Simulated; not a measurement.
**TiC: transverse stress against strain**

TiC (rock salt, Fm-3m, 10.170 Å³/atom and stress up to 0.01 GPa in the relaxed cell, cube axes along x, y and z) under a strain ε along a cube axis (axis z), the other axes held. PBE in a plane-wave DFT program (PAW, default set), 420 eV, 23×23×23 Γ-centred mesh, Fermi-Dirac smearing 0.10 eV; ions are relaxed, or left where forces stay under 0.02 eV/Å, within the symmetry of each cell. Stress is positive for a compressed cell.

Here s stands for strain and y for stress xx.

```csv
strain (%),stress xx (GPa)
-3.00,?
-1.50,1.86
-1.00,1.23
-0.50,0.61
0.00,0.00
0.50,-0.60
1.00,-1.19
1.50,-1.76
```

Fit y of the 7 rows that show it with a straight line. Means: s 0, y 0.021. About the means, the sum of products is -8.4550 and the sum of squares of s is 7.0000; the slope is their ratio. Least squares gives y = 0.021 - 1.2079·s. Residuals (row less fit): 0.027, 0.001, -0.015, -0.021, -0.017, -0.003, 0.031; standard error 0.023 (degrees of freedom: 5). The slope gives the elastic constant C12 = about 120 GPa.

Problem. What does the fit predict for y at s = -3.00, and how far is the calculated value from it?

Solution. y = 0.021 - 1.2079 × (-3.0) = 3.645 GPa. The calculation gives 3.82 GPa, 0.175 GPa above the prediction (3.1 % of the range of y in the table). The row lies outside the fitted rows, so this is an extrapolation. From the scatter of the fitted rows alone, a prediction at this place has a standard error of 0.036 GPa, so the miss is 4.9 times that.

A polynomial of degree 2 through the 12 other runs of the series gives 3.82 there, so most of the miss is curvature that the fit leaves out. In a metal these values are sensitive to mesh and smearing; energies are taken to zero smearing, stresses follow the free energy. The runs aren't spin-polarised. Rows are the converged runs of the series near zero and its far end; series whose fitted rows scatter by over a few per cent of the range, as at a crossing or softening among them, aren't shown in this form, nor equations of state whose B0' disagrees with the runs' pressures. Most that stay on the fit to the last digits aren't either.
